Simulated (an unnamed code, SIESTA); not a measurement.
# Code comparison for NiAgSe2 (R3m, 4 atoms in the cell)

Relaxation of cell and atoms.

```xyz
4
Lattice="1.8207 1.0512 6.9203 -1.8207 1.0512 6.9203 0.0000 -2.1023 6.9203" Properties=species:S:1:pos:R:3 pbc="T T T"
Ni     0.0000     0.0000     0.0594
Ag     0.0000     0.0000    17.6692
Se     0.0000     0.0000    15.1073
Se     0.0000     0.0000     5.6966
```

Shared settings, as the unnamed code writes them: kpoints.mp_grid.grid = 7 7 7; scf.occupations.method = gaussian; scf.occupations.width = 0.1 eV. Potentials and cutoffs stand in the table.

```json
[
 {"code": "unnamed code", "model": "PBEsol, PAW files made with PBE", "final volume (Å³/atom)": "18.74", "cutoff": "default"},
 {"code": "SIESTA", "model": "GGA PBEsol, numerical atomic orbitals DZP, PseudoDojo PBEsol standard norm-conserving potentials (rewritten from UPF to PSML)", "final volume (Å³/atom)": "18.69", "cutoff": "grid 300 Ry"}
]
```

On both runs: spin polarisation is off; with an odd number of electrons in the cell that forces a metal, and a magnetic state may lie lower.

The spread over the programs that give each value: final volume within 0.05 Å³/atom. This close match hides different cell shapes: a third of the hexagonal c axis ends at 6.76 Å in the unnamed code and 6.94 Å in SIESTA, and SIESTA's smaller in-plane lattice constant makes up for its longer c axis.

SIESTA uses small atom-centred bases, whose incompleteness enters pressures, forces and empty levels differently from a plane-wave cutoff. The programs treat the finite-basis stress differently while the cell relaxes: the unnamed code adds an estimate of it.

The starting cell comes from a database of computed structures (which also holds hypothetical and non-ambient phases and stackings), without a prior relaxation at this level.

Keys are those of the unnamed code.
